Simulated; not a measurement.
Consider AlAs in the zinc blende structure (space group F-43m, No. 216; a = 5.674 Å). Axes: x, y, z lie along the cube axes.

The change: uniaxial stress, 2 GPa compression along x, with the cell and atoms free to relax against it.

Levels (PAW, earlier PAW set): PBEsol (420 eV, spin-orbit coupling left out); r2SCAN (500 eV, no spin-orbit coupling); HSE06 (420 eV, no spin-orbit coupling); PBEsol+SOC (420 eV, spin-orbit coupling included); HSE06+SOC (420 eV, spin-orbit coupling included).

One geometry, relaxed with PBEsol, under each level:

The valence-band top lists the three highest levels at Γ (Kramers pairs under SOC), from the VBM.

| level | band gap | lowest conduction level above the VBM at special points | valence-band top at Γ | electron mass | hole mass | pressure |
|---|---|---|---|---|---|---|
| PBEsol | 1.08 eV | M 1.08 eV; X 1.27 eV; S₀ 1.75 eV; S 1.75 eV | 0.00, -0.19, -0.19 eV | 0.86 mₑ along k, 0.25 mₑ across (at M) | 0.11 mₑ along x, 0.45 mₑ across (at Γ) | 0.67 GPa |
| r2SCAN | 1.53 eV | M 1.53 eV; X 1.74 eV; S₀ 2.22 eV; S 2.22 eV | – | 0.85 mₑ along k, 0.25 mₑ across (at M) | 0.14 mₑ along x, 0.45 mₑ across (at Γ) | 0.79 GPa |
| HSE06 | 1.81 eV | M 1.81 eV; X 2.01 eV; S₀ 2.52 eV; Γ 2.83 eV | – | – | – | – |
| PBEsol+SOC | 1.02 eV | M 1.02 eV; X 1.21 eV; S₀ 1.69 eV; S 1.69 eV | 0.00, -0.15, -0.41 eV | 0.86 mₑ along k, 0.25 mₑ across (at M) | 0.12 mₑ along x, 0.36 mₑ across (at Γ) | 0.66 GPa |
| HSE06+SOC | 1.75 eV | M 1.75 eV; X 1.95 eV; S₀ 2.45 eV; Γ 2.77 eV | 0.00, -0.16, -0.43 eV | – | – | – |

Single points use the geometry relaxed with PBEsol. Their cutoffs differ, which shifts pressures a little. HSE06 gaps are upper bounds (no full band path). The spin-orbit shifts are approximate. Load acts through the strain it causes; cell and atoms are relaxed under it. Masses are band curvatures over ±0.01 Å⁻¹ around the edge. Along k means along the line from Γ to the band edge. Stability under load was not tested beyond the relaxation. k-point labels follow each cell's own Brillouin zone.
